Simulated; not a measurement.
# A computed series for TaC: response to strain

Consider TaC in the rock salt structure (space group Fm-3m, No. 225; a = 4.476 Å; relaxed with 0.1 eV smearing). Axes: x, y, z lie along the cube axes.

Strains are applied to the cell and any free atomic positions relax; under biaxial strain the out-of-plane vector relaxes too.

Method: PBE, PAW, cutoff 420 eV, no spin-orbit coupling.

Candidates:
(a) biaxial strain +1.43 %, plane normal [110], relaxed out of plane
(b) biaxial strain −4.86 %, plane normal [111], relaxed out of plane
(c) biaxial strain −1.86 %, plane normal [111], relaxed out of plane

Order them by out-of-plane strain, lowest first.

(a) biaxial strain +1.43 %, plane normal [110], relaxed out of plane (-0.85 %), (c) biaxial strain −1.86 %, plane normal [111], relaxed out of plane (+1.39 %), (b) biaxial strain −4.86 %, plane normal [111], relaxed out of plane (+3.78 %)

A biaxial case was relaxed in a doubled cell and then solved in the primitive one. No phonon test of stability was made. All final runs are without spin polarisation. An odd electron count without spin: TaC.
